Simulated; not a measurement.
## Mn4N: response to strain

The parent structure is Mn₄N (space group Pm-3m, No. 221; a = 3.686 Å; ferrimagnetic, with +2.98 μB on the corner Mn and −0.46 μB on each face-centre Mn; a cell from a computed database, its experimental status unchecked). Axes: x, y, z lie along the cube axes.

Strains are applied to the cell and any free atomic positions relax; under biaxial strain the out-of-plane vector relaxes too.

Method: PBEsol (PAW; 420 eV plane waves; no spin-orbit coupling).

Notes on the quantities. pressure: mean of the normal stresses, compression positive; energy relative to the base: free energy F.

| case | shortest interatomic distance | pressure | energy relative to the base |
|---|---|---|---|
| base | 1.843 Å | 0.0 GPa | 0 meV/atom |
| biaxial strain −4.28 %, plane normal [001] | 1.764 Å | [?] | [?] |
| isotropic strain −4.24 % | 1.765 Å | [?] | +154 meV/atom |
| uniaxial strain ε_xx = −0.24 % | 1.838 Å | 0.6 GPa | +0.1 meV/atom |
| tensor shear ε_xz = +3.99 % | 1.843 Å | 1.5 GPa | +28 meV/atom |

Q: What belongs in the blanks?

A: 
- biaxial strain −4.28 %, plane normal [001], pressure: 23.2 GPa
- biaxial strain −4.28 %, plane normal [001], energy relative to the base: +83 meV/atom
- isotropic strain −4.24 %, pressure: 45.8 GPa

The magnetic state is the one reached from the starting moments; the real material's order can differ, and small cells can't hold many antiferromagnetic ones. Without a gap, meshes like the base's 13×13×13 leave anisotropic stresses uncertain by several tenths of a GPa, and small strain energies with them. Stability against distortions was not tested. Seeded moments were not kept for biaxial strain −4.28 %, plane normal [001] and the base.
